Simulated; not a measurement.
Base system: PdF₂ in the rutile structure (space group P4_2/mnm, No. 136; a = 4.811 Å, c = 3.471 Å).

Levels (PAW): PBEsol (420 eV, no spin-orbit coupling); PBEsol+SOC (420 eV, spin-orbit coupling included).

The geometry is relaxed with PBEsol.

- PBEsol pressure = 0.0 GPa

### Question
How does going to PBEsol+SOC change the pressure?

### Answer
The pressure goes from zero to 0.3 GPa.

Single points use the geometry relaxed with PBEsol. The spin-orbit shifts are approximate. Stability against distortions was not tested. Seeded moments were not kept for the base. No Hubbard U is applied, and correlation can decide whether such a compound is a metal. The runs without spin-orbit coupling are not spin-polarised.
